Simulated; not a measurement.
Response to strain in MgSe

The parent structure is MgSe in the rock salt structure (space group Fm-3m, No. 225).

```xyz
2
Lattice="0.0000 2.7540 2.7540 2.7540 0.0000 2.7540 2.7540 2.7540 0.0000" Properties=species:S:1:pos:R:3 pbc="T T T"
Mg     0.0000     0.0000     0.0000
Se     2.7540     2.7540     2.7540
```

Cartesian axes are those of the cell as printed.

Strains are applied to the cell and any free atomic positions relax; under biaxial strain the out-of-plane vector relaxes too.

Method: PBE, no SOC.

Candidates:
(a) biaxial strain −2.08 %, plane normal [111], relaxed out of plane
(b) biaxial strain +0.42 %, plane normal [111], relaxed out of plane
(c) biaxial strain +0.83 %, plane normal [111], relaxed out of plane
(d) biaxial strain +1.25 %, plane normal [111], relaxed out of plane
(e) biaxial strain −0.83 %, plane normal [111], relaxed out of plane

Q: Order them by out-of-plane strain, highest first.

A: (a) biaxial strain −2.08 %, plane normal [111], relaxed out of plane (+1.17 %), (e) biaxial strain −0.83 %, plane normal [111], relaxed out of plane (+0.47 %), (b) biaxial strain +0.42 %, plane normal [111], relaxed out of plane (-0.23 %), (c) biaxial strain +0.83 %, plane normal [111], relaxed out of plane (-0.45 %), (d) biaxial strain +1.25 %, plane normal [111], relaxed out of plane (-0.68 %)

Whether these cells are dynamically stable was not tested.
